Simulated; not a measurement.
Cs2AgBiBr6, pressure series

Take Cs2AgBiBr6 (space group Fm-3m, No. 225; a = 11.477 Å) as the base.

Cell and atoms are relaxed at each pressure.

Method: PBE (PAW; 420 eV plane waves; no spin-orbit coupling), earlier PAW set.

| change | lattice parameter a | hole mass | band gap |
|---|---|---|---|
| base | 11.477 Å | 0.21 mₑ along k, 0.82 mₑ across (at X) | 1.33 eV |
| pressure −2 GPa | 12.112 Å | 0.30 mₑ along k, 1.2 mₑ across (at X) | 1.58 eV |
| pressure −1 GPa | (withheld) | 0.24 mₑ along k, 0.93 mₑ across (at X) | 1.43 eV |
| pressure 1.8 GPa | 11.208 Å | 0.18 mₑ along k, 0.71 mₑ across (at X) | 1.21 eV |
| pressure 4.2 GPa | 10.961 Å | 0.16 mₑ along k, 0.63 mₑ across (at X) | 1.09 eV |
| pressure 9 GPa | 10.628 Å | 0.13 mₑ along k, 0.54 mₑ across (at X) | 0.91 eV |
| pressure 18 GPa | (withheld) | 0.11 mₑ along k, 0.46 mₑ across (at X) | 0.64 eV |
| pressure 30 GPa | 9.892 Å | 0.087 mₑ along k, 0.39 mₑ across (at X) | 0.34 eV |
| pressure 45 GPa | (withheld) | – | zero |
| pressure 60 GPa | 9.379 Å | – | zero |

**Question.** Complete the table.

**Answer.** 
- pressure −1 GPa, lattice parameter a: 11.705 Å
- pressure 18 GPa, lattice parameter a: 10.232 Å
- pressure 45 GPa, lattice parameter a: 9.598 Å

A case with no gap was solved on a k-mesh chosen for an insulator, which is coarse for it. With Bi present, leaving out spin-orbit coupling can change the band edges. Load acts through the strain it causes; cell and atoms are relaxed under it. Masses are band curvatures over ±0.01 Å⁻¹ around the edge. Along k means along the line from Γ to the band edge. Whether these cells are dynamically stable was not tested. Competing high-pressure phases were not computed. No Hubbard U is applied, and correlation can decide whether such a compound is a metal. All final runs are without spin polarisation. The zero or small gap of Cs2AgBiBr6 under pressure 45 GPa and Cs2AgBiBr6 under pressure 60 GPa can change with the level of theory.
